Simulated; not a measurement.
Pd3Sn (Pm-3m), the program with PBEsol, DFPT electron-phonon coupling, linearised Boltzmann equation: phonon-limited resistivity 33.2 μΩ·cm at 300 K, 37.9 μΩ·cm at 400 K.

### Question
What temperature coefficient of resistance follows, and how does it compare with 1/T?

### Answer
(ρ₄₀₀ − ρ₃₀₀)/(100 K × ρ₃₀₀) = 1.42×10⁻³ K⁻¹, against 1/T = 3.33×10⁻³ K⁻¹ for a resistivity proportional to T. It lies lower: the computed resistivity grows more slowly than T. The coefficient is rough, since it rests on a small difference of two resistivities that still move with the electron mesh.

### Question
What is the classical skin depth at 1 GHz (nonmagnetic, μ₀ = 1.257×10⁻⁶ H/m)?

### Answer
δ = √(ρ/(π f μ₀)) = 9170 nm.

A metal at this level (no band gap). Only scattering by harmonic phonons is included (no impurities, grain boundaries, electron-electron scattering or thermal expansion). Spin-orbit coupling is left out. Few carriers conduct, so the values hang on small band overlaps. The run warned that the eigensolver left some states short of its tolerance. Halving the electron mesh (20x20x20) moves the resistivity by about 5 % at 300 K and 3 % at 400 K, and the density of states at the Fermi level from 0.66 to 6.4 per eV and spin, so the mesh isn't converged. Smearing 0.20 eV; phonons on a 4x4x4 q mesh, which this run doesn't test.

Formula and space group known from diffraction (Crystallography Open Database), not checked to be the room-temperature form: Pd3Sn (Pm-3m).
